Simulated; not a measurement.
**A computed series for InHO2: response to strain**

Consider InHO$_{2}$ (space group Pmn2_1, No. 31; a = 3.292 Å, b = 4.563 Å, c = 5.294 Å). Axes: x, y, z lie along a, b, c of the conventional cell.

Strains are applied to the cell and any free atomic positions relax; under biaxial strain the out-of-plane vector relaxes too.

The values are results of PBEsol (PAW; 420 eV plane waves; no spin-orbit coupling), not measurements.

Notes on the quantities. pressure: mean of the normal stresses, compression positive; energy relative to the base: free energy F.

```json
[
 {"change": "base", "electron mass": "0.23 mₑ (at Γ)", "width of the top valence band": "0.41 eV", "shortest interatomic distance": "1.067 Å", "pressure": "0.00 GPa", "energy relative to the base": "0 meV/atom"},
 {"change": "biaxial strain −4.98 %, plane normal [001], relaxed out of plane", "electron mass": "0.25 mₑ (at Γ)", "width of the top valence band": "0.92 eV", "shortest interatomic distance": "1.106 Å", "pressure": "9.10 GPa", "energy relative to the base": "–"},
 {"change": "isotropic strain +0.47 %", "electron mass": "0.23 mₑ (at Γ)", "width of the top valence band": "0.40 eV", "shortest interatomic distance": "1.060 Å", "pressure": "-1.82 GPa", "energy relative to the base": "+0.8 meV/atom"},
 {"change": "isotropic strain +0.84 %", "electron mass": "0.22 mₑ (at Γ)", "width of the top valence band": "0.39 eV", "shortest interatomic distance": "1.054 Å", "pressure": "-3.16 GPa", "energy relative to the base": "+2.6 meV/atom"},
 {"change": "tensor shear ε_yz = +1.04 %", "electron mass": "0.23 mₑ (at Γ)", "width of the top valence band": "–", "shortest interatomic distance": "1.066 Å", "pressure": "0.04 GPa", "energy relative to the base": "+1.3 meV/atom"}
]
```

The levels and masses belong to the bands next to the band gap. Masses are band curvatures over ±0.01 Å⁻¹ around the edge. Stability against distortions was not tested.
